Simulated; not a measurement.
A geometry from early in the relaxation of the (22-43) surface of hcp Re in its 1x1 cell, outermost plane spacing 0.31 Å in the ideal cut.

```yaml
crystal:
  lattice:
    - [4.80769, 0.00000, 0.00000]
    - [2.40385, 9.88200, 0.00000]
    - [0.00000, 0.00000, 26.50000]
  atoms:
    - { symbol: Re, position: [0.35047, 0.63240, 0.31001] }
    - { symbol: Re, position: [0.38474, 0.89719, 0.32189] }
    - { symbol: Re, position: [0.08567, 0.16198, 0.33376] }
    - { symbol: Re, position: [0.11994, 0.42678, 0.34564] }
    - { symbol: Re, position: [0.82088, 0.69157, 0.35751] }
    - { symbol: Re, position: [0.85515, 0.95636, 0.36938] }
    - { symbol: Re, position: [0.55609, 0.22116, 0.38126] }
    - { symbol: Re, position: [0.59036, 0.48595, 0.39313] }
    - { symbol: Re, position: [0.29130, 0.75074, 0.40501] }
    - { symbol: Re, position: [0.32556, 0.01554, 0.41688] }
    - { symbol: Re, position: [0.02650, 0.28033, 0.42876] }
    - { symbol: Re, position: [0.06077, 0.54512, 0.44063] }
    - { symbol: Re, position: [0.76171, 0.80992, 0.45250] }
    - { symbol: Re, position: [0.79598, 0.07471, 0.46438] }
    - { symbol: Re, position: [0.49692, 0.33950, 0.47625] }
    - { symbol: Re, position: [0.53119, 0.60430, 0.48813] }
    - { symbol: Re, position: [0.23212, 0.86909, 0.50000] }
    - { symbol: Re, position: [0.26639, 0.13388, 0.51187] }
    - { symbol: Re, position: [0.96733, 0.39868, 0.52375] }
    - { symbol: Re, position: [0.00160, 0.66347, 0.53562] }
    - { symbol: Re, position: [0.70254, 0.92826, 0.54750] }
    - { symbol: Re, position: [0.73681, 0.19305, 0.55937] }
    - { symbol: Re, position: [0.43774, 0.45785, 0.57124] }
    - { symbol: Re, position: [0.47201, 0.72264, 0.58312] }
    - { symbol: Re, position: [0.17295, 0.98743, 0.59499] }
    - { symbol: Re, position: [0.20722, 0.25223, 0.60687] }
    - { symbol: Re, position: [0.90816, 0.51702, 0.61874] }
    - { symbol: Re, position: [0.94243, 0.78181, 0.63062] }
    - { symbol: Re, position: [0.64336, 0.04661, 0.64249] }
    - { symbol: Re, position: [0.67763, 0.31140, 0.65436] }
    - { symbol: Re, position: [0.37857, 0.57619, 0.66624] }
    - { symbol: Re, position: [0.41284, 0.84099, 0.67811] }
    - { symbol: Re, position: [0.11378, 0.10578, 0.68999] }
```

Model: 33-atom slab, 10.1 Å thick at the start (thin: gaps and levels are the slab's own), 8x4x1 mesh, Fermi-Dirac 0.1 eV, dipole correction, one frame; no symmetry held; no spin, no spin-orbit, no U.

Problem. Which of the free atoms feel forces over three tenths of the largest in PBE run with an electronic-structure code, and what are they?

Solution. 

```
atom  Fx (eV/Å)     Fy     Fz
----  ---------  -----  -----
Re1       -0.73   0.74   2.77
Re33      -0.73  -0.74  -2.77
Re2       -0.05  -0.41   2.01
Re32      -0.05   0.42  -2.02
Re3       -0.12  -0.45   1.73
Re31      -0.12   0.45  -1.73
Re8       -0.65   0.17  -1.22
Re26      -0.65  -0.17   1.22
Re4        0.94  -0.10   0.86
Re30       0.94   0.10  -0.86
Re5        0.72  -0.34  -0.98
Re29       0.72   0.34   0.98
Re9        0.09   0.25  -0.96
Re25       0.09  -0.26   0.96
Re10      -0.39   0.29  -0.81
Re24      -0.39  -0.29   0.81
```
